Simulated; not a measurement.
The starting structures come from a database of crystals and need not be the phases stable at ambient conditions.

 Where the default PAW files enter, the runs use the earlier of the program's two default sets.

```yaml
crystal:
  lattice:
    - [5.17526, 0.00000, 0.00000]
    - [0.00000, 5.17526, 0.00000]
    - [0.00000, 0.00000, 5.17526]
  atoms:
    - { symbol: Sn, position: [0.00000, 0.50000, 0.50000] }
    - { symbol: Sn, position: [0.50000, 0.50000, 0.00000] }
    - { symbol: Sn, position: [0.50000, 0.00000, 0.50000] }
    - { symbol: Sn, position: [0.00000, 0.00000, 0.00000] }
    - { symbol: O, position: [0.66110, 0.83890, 0.83890] }
    - { symbol: O, position: [0.33890, 0.16110, 0.16110] }
    - { symbol: O, position: [0.83890, 0.16110, 0.33890] }
    - { symbol: O, position: [0.16110, 0.83890, 0.66110] }
    - { symbol: O, position: [0.16110, 0.66110, 0.16110] }
    - { symbol: O, position: [0.83890, 0.33890, 0.83890] }
    - { symbol: O, position: [0.33890, 0.33890, 0.66110] }
    - { symbol: O, position: [0.66110, 0.66110, 0.33890] }
```

Space group of this cell: Pa-3. The cell is taken as given; by r2SCAN its mean pressure is -9.1 GPa.

Computed with r2SCAN (plane waves, PAW).

The current runs along the normal of the first two printed vectors; no spin-orbit coupling. Scaled by the factor s: both lengths across the current (ions clamped). Meshes 6×6×6 and 6×6 across the current in all rows.

```
s     mean pressure (GPa)  slowest mid-gap decay constant κ (1/Å)
----  -------------------  --------------------------------------
0.98                 -0.7                                   0.153
1.00                 -9.1                                   0.116
1.02                -15.8                                       ?
```

Take the slope of the slowest mid-gap decay constant κ against ln s from the two given rows, extrapolate to s = 1.02, and say what the run there gives.

Slope = (0.153 − 0.116) / ln 0.98 = -1.83 1/Å. The line gives 0.116 + (-1.83) × ln 1.02 = 0.080 1/Å. The run gives 0.079 1/Å, 0.001 1/Å under the line, 2 % of the predicted step.
